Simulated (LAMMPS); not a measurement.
Molecular dynamics of a melt of Cu (fcc) with 75 % of Cu sites Ni, 2048 atoms, cooled from 2290 K to 300 K at 1e+13 K/s, at zero pressure.

Model: classical MD, pair style eam, the elements' _smf7.eam files (smf7); code LAMMPS.

```
frequency (THz)  spectral density (1/THz), total  spectral density (1/THz), Cu  spectral density (1/THz), Ni
---------------  -------------------------------  ----------------------------  ----------------------------
0.06450                                   0.0005                        0.0001                        0.0004
0.3235                                    0.0015                        0.0004                        0.0011
0.5820                                    0.0037                        0.0010                        0.0028
0.8410                                    0.0062                        0.0017                        0.0046
1.099                                     0.0097                        0.0026                        0.0071
1.359                                     0.0165                        0.0045                        0.0120
1.617                                     0.0248                        0.0068                        0.0180
1.876                                     0.0327                        0.0093                        0.0234
2.135                                     0.0420                        0.0123                        0.0297
2.394                                     0.0525                        0.0155                        0.0371
2.652                                     0.0625                        0.0187                        0.0438
2.911                                     0.0737                        0.0227                        0.0510
3.170                                     0.0887                        0.0275                        0.0612
3.428                                     0.1058                        0.0328                        0.0730
3.687                                     0.1211                        0.0377                        0.0834
3.946                                     0.1362                        0.0420                        0.0943
4.204                                     0.1530                        0.0460                        0.1071
4.463                                     0.1678                        0.0493                        0.1185
4.722                                     0.1753                        0.0496                        0.1257
4.981                                     0.1736                        0.0468                        0.1268
5.239                                     0.1687                        0.0443                        0.1243
5.498                                     0.1683                        0.0442                        0.1241
5.757                                     0.1699                        0.0442                        0.1257
6.016                                     0.1649                        0.0424                        0.1225
6.274                                     0.1532                        0.0389                        0.1143
6.534                                     0.1413                        0.0351                        0.1062
6.792                                     0.1323                        0.0320                        0.1003
7.051                                     0.1257                        0.0304                        0.0953
7.309                                     0.1224                        0.0308                        0.0916
7.569                                     0.1235                        0.0311                        0.0924
7.827                                     0.1295                        0.0298                        0.0998
8.086                                     0.1400                        0.0280                        0.1119
8.345                                     0.1486                        0.0262                        0.1224
8.604                                     0.1439                        0.0224                        0.1215
8.862                                     0.1216                        0.0166                        0.1050
9.121                                     0.0902                        0.0110                        0.0792
9.380                                     0.0599                        0.0068                        0.0531
9.639                                     0.0351                        0.0040                        0.0312
9.897                                     0.0192                        0.0024                        0.0169
10.16                                     0.0117                        0.0017                        0.0101
10.41                                     0.0084                        0.0013                        0.0071
10.67                                     0.0063                        0.0010                        0.0053
10.93                                     0.0049                        0.0008                        0.0041
11.19                                     0.0040                        0.0006                        0.0033
11.45                                     0.0032                        0.0005                        0.0026
11.71                                     0.0026                        0.0005                        0.0022
11.97                                     0.0023                        0.0004                        0.0019
12.23                                     0.0020                        0.0003                        0.0016
12.48                                     0.0018                        0.0003                        0.0015
12.74                                     0.0016                        0.0003                        0.0013
```

The data show:
- state found: crystallised, late and gradually: energy and volume show no sharp jump during the cooling, but fall faster towards its end, and drop further while held at 300 K
- mean frequency of the velocity spectrum: 6.0 THz

Caution: the cell keeps the atom count and shape of the starting crystal, which eases freezing.
